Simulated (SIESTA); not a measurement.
# Several settings converged on Re (P-3m1, 2 atoms in the cell)

```
Re
1.0
    1.37310    -2.37828     0.00000
    1.37310     2.37828     0.00000
    0.00000     0.00000     4.43770
Re
2
Direct
  0.33333   0.66667   0.26127
  0.66667   0.33333   0.75000
```

Base method: GGA PBE, numerical atomic orbitals TZP, PseudoDojo PBE standard norm-conserving potentials (rewritten from UPF to PSML) (SIESTA).

Base settings: XC.functional = GGA; XC.authors = PBE; potentials = PseudoDojo PBE standard; PAO.BasisSize = TZP; PAO.EnergyShift = 0.01 Ry; MeshCutoff = 350 Ry; kgrid.MonkhorstPack = 6 6 4; OccupationFunction = MP; OccupationMPOrder = 0; ElectronicTemperature = 100 meV.

Core times come from one kind of shared machine, to one figure; runs under 30 s give none. The time of the 2 2 2 mesh is out of line with those of the next finer meshes, and is no measure of what so coarse a mesh costs.

**The k-point mesh**

The second cell is the first with its lattice scaled by 0.98.

Only quantities that move along the ladder and can be compared are tabulated.

| kgrid.MonkhorstPack | free energy less the last step's (meV/atom) | energy of the compressed cell less the first (meV/atom) | pressure (GPa) | largest difference of a force vector from the last step's (eV/Å) | core time / last (rough) |
|---|---|---|---|---|---|
| 2 2 2 | 548.37 | 93.59 | 5.81 | 0.078 | 0.2 |
| 4 4 2 | 69.40 | 124.63 | 8.71 | 0.329 | – |
| 5 5 3 | -26.09 | 112.77 | 6.74 | 0.270 | – |
| 6 6 4 | -3.65 | 131.70 | 9.72 | 0.149 | – |
| 7 7 4 | -5.78 | 125.55 | 8.80 | 0.354 | – |
| 9 9 5 | 3.26 | 126.76 | 9.13 | 0.090 | 0.2 |
| 11 11 6 | 2.24 | 126.91 | 9.15 | 0.002 | 0.2 |
| 18 18 10 | 0.00 | 127.12 | 9.14 | 0.000 | 1 |

Coarsest kgrid.MonkhorstPack that holds the energy of the compressed cell less the first within 2 meV/atom of the last step, with all finer ones: 7 7 4; the step before is off by 4.6 meV/atom.

Coarsest kgrid.MonkhorstPack that holds the pressure within 0.2 GPa of the last step, with all finer ones: 9 9 5, at about 0.2 of the last step's time; the step before is off by 0.34 GPa.

State of the free energy at the end of the ladder: still drifting one way, by 3.3 meV/atom over the last two steps, so the last step is no safe reference.

**The k-point mesh at a smearing width of 0.05 eV**

In this ladder: ElectronicTemperature = 50 meV.

The second cell is the first with its lattice scaled by 0.98.

Only quantities that move along the ladder and can be compared are tabulated.

| kgrid.MonkhorstPack | free energy less the last step's (meV/atom) | energy of the compressed cell less the first (meV/atom) | pressure (GPa) | largest difference of a force vector from the last step's (eV/Å) | core time / last (rough) |
|---|---|---|---|---|---|
| 5 5 3 | -26.36 | 112.65 | 6.70 | 0.290 | – |
| 6 6 3 | -9.98 | 129.12 | 9.35 | 0.205 | – |
| 7 7 4 | -5.33 | 125.72 | 8.82 | 0.420 | – |
| 10 10 6 | -0.13 | 125.78 | 8.89 | 0.004 | 0.3 |
| 15 15 8 | -0.32 | 128.43 | 9.29 | 0.033 | 0.4 |
| 18 18 10 | 0.00 | 127.02 | 9.13 | 0.000 | 1 |

Coarsest kgrid.MonkhorstPack that holds the pressure within 0.5 GPa of the last step, with all finer ones: 6 6 3; the step before is off by 2.4 GPa.

Coarsest kgrid.MonkhorstPack that holds the energy of the compressed cell less the first within 1 meV/atom: not settled: the last two steps still differ by 1.4 meV/atom, over half the tolerance, so the ladder does not show it.

Coarsest kgrid.MonkhorstPack that holds the free energy within 1 meV/atom of the last step, with all finer ones: 10 10 6, at about 0.3 of the last step's time; the step before is off by 5.3 meV/atom.

Two neighbours can agree and both be off: 7 7 4 and 10 10 6 differ by 0.06 meV/atom in the energy of the compressed cell less the first, yet lie about 1.2 meV/atom from the last step.

**The width of Gaussian smearing**

In this ladder: kgrid.MonkhorstPack = 10 10 7.

Narrow widths need finer meshes than wide ones, so the last steps can hold mesh noise.

Only quantities that move along the ladder and can be compared are tabulated; pressure and forces are left out, as mesh noise rules them at narrow widths.

```tsv
ElectronicTemperature	free energy less the last step's (meV/atom)
1000 meV	-201.44
500 meV	-43.78
300 meV	-12.68
100 meV	0.00
```

Widest ElectronicTemperature that holds the free energy within 5 meV/atom: not settled: the last two steps still differ by 13 meV/atom, over half the tolerance, so the ladder does not show it.

On the base run: the starting cell has typed, rounded lattice constants, without a prior relaxation at this level. Its lattice was rescaled by up to half a per cent. One atom was moved a little off its site on purpose. Spin polarisation is off. Values carry the incompleteness of an atom-centred basis. In the base run, with a pressure of about 10 GPa the cell is away from its equilibrium volume at this level. Without a gap this mesh is coarse (it stands for a supercell whose shortest vector is 16 Å).

Left out of this page: 2 runs of the series outside the window shown, repeating another row's setting, or not comparable.
